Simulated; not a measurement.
Start from TiC in the rock salt structure (space group Fm-3m, No. 225; a = 4.3327 Å; relaxed with 0.1 eV smearing). Axes: x, y, z lie along the cube axes.

Calculations: plane-wave PAW DFT at the PBE level (unnamed code 420 eV), no spin-orbit coupling, earlier PAW set.

A first run, uniaxial strain ε_yy = +1.39 %, gives secant values C11 ≈ 470 GPa and C12 ≈ 120 GPa from its stress. A second run applies uniaxial stress, 3 GPa tension along z.

Q: What does linear elasticity predict for Young's modulus in the second run, and what does the run give?

A: Linear elasticity: (C11 − C12)(C11 + 2 C12)/(C11 + C12) = 420 GPa. The run gives 450 GPa; any difference comes from nonlinear terms at these strains and numerical noise.

Beyond what the load breaks, stability against distortions was not tested. All final runs are without spin polarisation.
